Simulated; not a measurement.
A periodic model of amorphous Ge-Sb-Te (Ge7Sb14Te28): The frame is taken from the quench, at a set temperature of 300 K (mean kinetic temperature of the stretch 315 K), run with the CHGNet potential and a short-range wall. The volume is set by the preparation, not predicted. It is a model cell: composition and starting density were chosen by hand, and all elements were melted together. Levels lie close to the Fermi energy in this frame, and no moments were tried. The stretch lasted under a few ps.

```yaml
crystal:
  lattice:
    - [11.69527, 0.00000, 0.00000]
    - [0.00000, 11.69527, 0.00000]
    - [0.00000, 0.00000, 11.69527]
  atoms:
    - { symbol: Ge, position: [0.62736, 0.66838, 0.13602] }
    - { symbol: Ge, position: [0.76109, 0.55226, 0.62096] }
    - { symbol: Ge, position: [0.89213, 0.63000, 0.81775] }
    - { symbol: Ge, position: [0.25342, 0.18877, 0.84787] }
    - { symbol: Ge, position: [0.31807, 0.19759, 0.55935] }
    - { symbol: Ge, position: [0.86002, 0.31201, 0.41394] }
    - { symbol: Ge, position: [0.00959, 0.91382, 0.29852] }
    - { symbol: Sb, position: [0.51692, 0.42379, 0.31489] }
    - { symbol: Sb, position: [0.25175, 0.52924, 0.33913] }
    - { symbol: Sb, position: [0.24072, 0.91465, 0.03181] }
    - { symbol: Sb, position: [0.46220, 0.60050, 0.92214] }
    - { symbol: Sb, position: [0.17478, 0.24370, 0.08772] }
    - { symbol: Sb, position: [0.60221, 0.83015, 0.51246] }
    - { symbol: Sb, position: [0.89829, 0.30260, 0.71874] }
    - { symbol: Sb, position: [0.48125, 0.08186, 0.42735] }
    - { symbol: Sb, position: [0.88055, 0.56740, 0.15807] }
    - { symbol: Sb, position: [0.12973, 0.62871, 0.65904] }
    - { symbol: Sb, position: [0.13661, 0.98369, 0.60448] }
    - { symbol: Sb, position: [0.71769, 0.98808, 0.11856] }
    - { symbol: Sb, position: [0.03612, 0.75797, 0.06369] }
    - { symbol: Sb, position: [0.56012, 0.18721, 0.77952] }
    - { symbol: Te, position: [0.39173, 0.37500, 0.84639] }
    - { symbol: Te, position: [0.26917, 0.25508, 0.31855] }
    - { symbol: Te, position: [0.97668, 0.08556, 0.44477] }
    - { symbol: Te, position: [0.66809, 0.33387, 0.60369] }
    - { symbol: Te, position: [0.67253, 0.15214, 0.30089] }
    - { symbol: Te, position: [0.37273, 0.43559, 0.53739] }
    - { symbol: Te, position: [0.22515, 0.83792, 0.78695] }
    - { symbol: Te, position: [0.80084, 0.98179, 0.58975] }
    - { symbol: Te, position: [0.70378, 0.50382, 0.86504] }
    - { symbol: Te, position: [0.19458, 0.76154, 0.42224] }
    - { symbol: Te, position: [0.01745, 0.02865, 0.10343] }
    - { symbol: Te, position: [0.78894, 0.53622, 0.38854] }
    - { symbol: Te, position: [0.05467, 0.47395, 0.84571] }
    - { symbol: Te, position: [0.05179, 0.40393, 0.55332] }
    - { symbol: Te, position: [0.25639, 0.57484, 0.09766] }
    - { symbol: Te, position: [0.03117, 0.09245, 0.80871] }
    - { symbol: Te, position: [0.51182, 0.84579, 0.06765] }
    - { symbol: Te, position: [0.78088, 0.83930, 0.30497] }
    - { symbol: Te, position: [0.54651, 0.67769, 0.69096] }
    - { symbol: Te, position: [0.49315, 0.65677, 0.32898] }
    - { symbol: Te, position: [0.27950, 0.96436, 0.32252] }
    - { symbol: Te, position: [0.80922, 0.81715, 0.94575] }
    - { symbol: Te, position: [0.41972, 0.01038, 0.66934] }
    - { symbol: Te, position: [0.39511, 0.11324, 0.02203] }
    - { symbol: Te, position: [0.95828, 0.34675, 0.17248] }
    - { symbol: Te, position: [0.60907, 0.41218, 0.09800] }
    - { symbol: Te, position: [0.93401, 0.76623, 0.60800] }
    - { symbol: Te, position: [0.76383, 0.18321, 0.91472] }
```

These are PBE, scalar-relativistic without spin-orbit coupling, PAW (unnamed code default set, large-core Te) (plane waves to 420 eV) values and carry that method's errors. Sampling: one k-point at (1/4, 1/4, 1/4); Fermi-Dirac width 0.05 eV; no spin polarisation. One k-point is coarse where levels lie close to the Fermi energy, as here: forces can move by some tenths of an eV/Å on a denser mesh.

Question: What static pressure (without the ions' kinetic part) does the frame have on this sampling and cutoff?

Answer: 2.13 GPa

Question: Give the DFT forces beside those of the CHGNet potential, and the mean absolute difference of the components.

Answer: 
| atom | Fx | Fy | Fz | Fx CHGNet | Fy CHGNet | Fz CHGNet |
|---|---|---|---|---|---|---|
| Ge1 | 0.88 | -0.71 | 0.23 | 0.38 | -0.40 | -0.05 |
| Ge2 | -0.56 | 0.59 | 0.59 | -0.21 | 0.19 | 0.17 |
| Ge3 | -0.63 | 0.53 | 0.18 | -0.21 | 0.27 | 0.08 |
| Ge4 | -0.30 | -0.11 | -0.12 | -0.28 | 0.04 | 0.14 |
| Ge5 | -0.66 | 0.53 | 0.00 | -0.15 | 0.43 | -0.24 |
| Ge6 | 0.03 | 0.25 | -0.21 | 0.10 | -0.15 | -0.19 |
| Ge7 | 0.13 | -0.94 | 0.11 | -0.02 | -0.54 | 0.06 |
| Sb8 | 0.28 | -1.00 | 0.60 | 0.03 | -0.90 | 0.37 |
| Sb9 | -0.21 | -0.30 | -0.24 | -0.38 | -0.12 | -0.30 |
| Sb10 | 0.40 | -0.18 | 0.20 | 0.02 | -0.26 | -0.02 |
| Sb11 | 0.25 | 0.02 | 0.77 | -0.10 | 0.19 | 0.22 |
| Sb12 | -0.17 | 0.28 | -0.07 | 0.09 | 0.04 | 0.04 |
| Sb13 | 0.28 | 0.69 | -0.22 | 0.39 | 0.23 | -0.15 |
| Sb14 | 0.22 | -0.39 | 0.57 | 0.21 | -0.30 | 0.28 |
| Sb15 | 0.09 | -0.58 | 0.15 | -0.06 | -0.18 | -0.08 |
| Sb16 | -0.41 | 0.71 | -0.33 | 0.09 | 0.49 | -0.20 |
| Sb17 | 0.87 | -0.47 | -0.29 | 0.21 | -0.16 | 0.00 |
| Sb18 | 0.12 | 0.38 | 0.19 | 0.01 | -0.03 | 0.23 |
| Sb19 | -0.22 | 0.03 | -0.47 | 0.06 | 0.09 | -0.26 |
| Sb20 | -0.51 | -0.84 | -0.01 | -0.07 | -0.20 | 0.08 |
| Sb21 | 0.45 | 0.53 | 0.73 | 0.28 | 0.14 | 0.21 |
| Te22 | 0.00 | 0.35 | -0.47 | -0.05 | -0.16 | -0.18 |
| Te23 | 0.03 | -0.05 | -0.57 | -0.07 | -0.01 | -0.11 |
| Te24 | -0.30 | 0.78 | 0.27 | 0.01 | 0.57 | 0.01 |
| Te25 | 0.00 | -0.48 | -0.87 | -0.01 | -0.25 | -0.11 |
| Te26 | 0.32 | 1.09 | -0.17 | 0.12 | 0.26 | -0.03 |
| Te27 | 0.15 | -0.29 | 0.96 | 0.06 | -0.16 | 0.12 |
| Te28 | 0.37 | -0.72 | 0.82 | -0.06 | -0.24 | 0.25 |
| Te29 | -0.73 | 0.52 | 0.00 | -0.61 | -0.23 | 0.11 |
| Te30 | -0.08 | -0.16 | 0.47 | 0.02 | 0.07 | 0.06 |
| Te31 | -0.10 | -0.28 | 0.49 | -0.11 | -0.01 | 0.14 |
| Te32 | 0.24 | 1.14 | -0.72 | 0.12 | 0.22 | -0.22 |
| Te33 | -0.35 | 0.06 | -0.58 | 0.06 | 0.06 | -0.01 |
| Te34 | 0.43 | -0.22 | 0.91 | 0.14 | -0.17 | 0.06 |
| Te35 | -0.09 | -0.29 | -0.95 | -0.15 | -0.01 | -0.06 |
| Te36 | -0.39 | 0.07 | -0.54 | -0.03 | 0.19 | -0.14 |
| Te37 | -0.08 | -0.13 | -0.66 | 0.12 | 0.15 | -0.30 |
| Te38 | -0.35 | 0.80 | -0.70 | -0.35 | 0.20 | -0.31 |
| Te39 | -0.12 | -0.53 | 0.02 | -0.04 | -0.02 | 0.13 |
| Te40 | 0.42 | 0.05 | -0.65 | 0.06 | 0.17 | -0.10 |
| Te41 | -0.20 | 0.71 | 0.13 | -0.03 | 0.87 | 0.29 |
| Te42 | -0.05 | 0.53 | -0.44 | 0.22 | -0.02 | -0.06 |
| Te43 | 0.67 | -0.13 | 0.14 | 0.27 | -0.06 | 0.04 |
| Te44 | 0.17 | -0.78 | 0.51 | 0.18 | -0.19 | 0.03 |
| Te45 | 0.07 | -0.06 | 0.16 | -0.08 | 0.10 | 0.02 |
| Te46 | -0.18 | -0.57 | 0.24 | 0.08 | -0.20 | 0.08 |
| Te47 | 0.10 | -0.13 | -0.48 | 0.06 | 0.13 | -0.13 |
| Te48 | -0.20 | -0.06 | 0.11 | -0.20 | -0.04 | 0.11 |
| Te49 | -0.06 | -0.22 | 0.19 | -0.13 | -0.08 | -0.08 |
(forces in eV/Å)
Mean absolute difference 0.276 eV/Å against an r.m.s. DFT component of 0.46 eV/Å.
